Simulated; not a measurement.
Consider HfS3 (space group P2_1/m, No. 11; a cell from a computed database, its experimental status unchecked; layered, stacked along the Cartesian z axis).

```xyz
8
Lattice="5.0536 0.0000 0.0000 0.0000 3.5799 0.0000 -1.1033 0.0000 8.8322" Properties=species:S:1:pos:R:3 pbc="T T T"
Hf     0.7107     2.6850     5.7977
Hf     3.2396     0.8950     3.0345
S      4.2709     2.6850     1.4661
S     -0.3207     0.8950     7.3661
S      0.7105     0.8950     3.9341
S      3.2397     2.6850     4.8981
S      1.7752     0.8950     7.3296
S      2.1750     2.6850     1.5026
```

Cartesian axes are those of the cell as printed.

Method: Kohn–Sham DFT with the PBE-D3(BJ) functional, run with PAW and 420 eV plane waves, no SOC.

Strains are applied to the cell and any free atomic positions relax.

One change was made to it. Results:

| quantity | base | after |
|---|---|---|
| energy relative to the base (free energy F) | 0 meV/atom | +1.7 meV/atom |
| largest internal atomic displacement | – | 0.021 Å |

Task: Which change produced these results?
A. uniaxial strain ε_xx = −1.50 %
B. isotropic strain −2.90 %
C. strain tensor (xx, yy, zz, yz, xz, xy) = (+1.21, −0.93, −1.10, −0.10, +0.71, +0.78) %

Result: A, uniaxial strain ε_xx = −1.50 %. For comparison, the largest internal atomic displacement in the other runs: isotropic strain −2.90 % gives 0.122 Å; strain tensor (xx, yy, zz, yz, xz, xy) = (+1.21, −0.93, −1.10, −0.10, +0.71, +0.78) % gives 0.047 Å.

Stability against distortions was not tested.
